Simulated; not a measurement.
A stack in vacuum: Ru-slab (2×2) on ZrB2(0001), Zr-ended-slab (√3×√3), started at antiparallel, no shift (layers strained to one cell); the local minimum reached from a spacing of 2.9 Å, and another start can end elsewhere.

The numbers are results of PBE+D3(BJ) (plane waves to 420 eV, PAW), not measurements. No spin–orbit coupling; the runs are not spin-polarised. Its k-point mesh 7×7×1, Fermi–Dirac width 0.05 eV. A dipole correction is on.

Problem. Predict its spacing and binding.

Solution. 
* **gap between facing atomic planes**: 2.34 Å
* **step of the vacuum level across the stack (top less bottom)**: +0.53 eV
* **interaction energy of the frozen layers**: -367.8 meV/Å²
* **interaction energy without the D3 term at this geometry**: -283.1 meV/Å²
* **work functions of the lower and upper faces**: 4.51 and 5.04 eV
